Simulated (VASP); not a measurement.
**GaP: energy against the displacement of an atom**

GaP (zinc blende, F-43m, 19.574 Å³/atom and stress up to 0.16 GPa in the relaxed cell, cube axes along x, y and z) under a displacement u of the P atom at (1.348, 1.348, 1.348) Å, one of 2 in the cell, and of all its periodic images, along (1, 1, 1). LDA in VASP (plane waves, PAW), 480 eV, 10×10×10 Γ-centred mesh, Gaussian smearing 0.05 eV; the cell and the other atoms are held.

Here u stands for displacement and y for E less E0.

| displacement (Å) | E less E0 (meV/cell) |
|---|---|
| -0.070 | 28.0 |
| -0.040 | 8.8 |
| -0.020 | 2.2 |
| 0.000 | 0.0 |
| 0.020 | 2.1 |
| 0.040 | 8.0 |
| 0.070 | 23.7 |
| 0.180 | ? |

Fit y of the 7 rows that show it with a parabola. Least squares gives y = 0.01 - 24.28·u + 5271.9·u². Residuals (row less fit): 0.46, -0.62, -0.40, -0.01, 0.47, 0.53, -0.44; standard error 0.60 (degrees of freedom: 4). Twice the quadratic coefficient is the force constant of this zone-centre displacement, 10.5 ± 0.2 eV/Å².

Problem. Predict the withheld y at u = 0.180 from the fit, and compare with the calculation.

Solution. y = 0.01 - 24.28 × 0.18 + 5271.9 × 0.18² = 166.45 meV/cell. The calculation gives 136.1 meV/cell, 30.35 meV/cell below the prediction (22.3 % of the range of y in the table). The row lies outside the fitted rows, so this is an extrapolation. From the scatter of the fitted rows alone, a prediction at this place has a standard error of 3.74 meV/cell, so the miss is 8.1 times that.

A polynomial of degree 3 through the 12 other runs of the series gives 134.5 there, so most of the miss is curvature that the fit leaves out. Rows are the converged runs of the series near zero and its far end, less any whose ions stayed unrelaxed beside relaxed ones; series whose fitted rows scatter by over a few per cent of the range, as at a crossing or softening among them, aren't shown in this form. Most that stay on the fit to the last digits aren't either.
